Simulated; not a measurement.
Consider WSe2 in the 2H-MoS2 type structure (space group P6_3/mmc, No. 194; layered, stacked along the Cartesian z axis).

```
WSe2
1.0
    3.23050     0.00000     0.00000
   -1.61525     2.79770     0.00000
    0.00000     0.00000    12.41131
W Se
2 4
Direct
  0.33333   0.66667   0.25000
  0.66667   0.33333   0.75000
  0.33333   0.66667   0.61455
  0.66667   0.33333   0.11455
  0.66667   0.33333   0.38545
  0.33333   0.66667   0.88545
```

The other end (x = 1) is MoSe2 (space group P6_3/mmc, No. 194; layered, stacked along the Cartesian z axis): 18.57 Å³/atom, gap 0.54 eV.

Computed with an electronic-structure code, PBEsol-D3(BJ), PAW, cutoff 420 eV, no SOC.

Before the change:

```
Property                               Value
---------------------  ---------------------
Volume per atom                     18.70 Å³
Band gap                             0.67 eV
```

Perturbation: Mo replaces 75.0 % of the W, ordered in a cell of 12 atoms (starting symmetry P-6m2) and fully relaxed.

Starting cell:

```
CELL_PARAMETERS angstrom
     -1.61248    -2.79289     0.00000
     -1.61248     2.79289     0.00000
      0.00000     0.00000   -24.78000
ATOMIC_POSITIONS crystal
  Mo 0.66667 0.33333 0.87500
  W  0.66667 0.33333 0.37500
  Mo 0.33333 0.66667 0.62500
  Mo 0.33333 0.66667 0.12500
  Se 0.66667 0.33333 0.69272
  Se 0.66667 0.33333 0.19272
  Se 0.33333 0.66667 0.94272
  Se 0.33333 0.66667 0.44272
  Se 0.33333 0.66667 0.80728
  Se 0.33333 0.66667 0.30728
  Se 0.66667 0.33333 0.55728
  Se 0.66667 0.33333 0.05728
```

Question: Predict the new volume per atom.

Answer: The volume per atom drops by 0.10 Å³, from 18.70 Å³ to 18.60 Å³.

Question: How does this affect the band gap?

Answer: The band gap falls by 0.12 eV to 0.55 eV.

Question: Estimate the effect on the mean first-shell distances.

Answer: The mean first-shell distances amounts to W–Se 2.511 Å (end compound 2.511 Å), Mo–Se 2.503 Å (end compound 2.503 Å).

These are small ordered cells, not random alloys; other orderings at the same x differ. With W present, leaving out spin-orbit coupling can change the band edges. Stability against distortions was not tested.
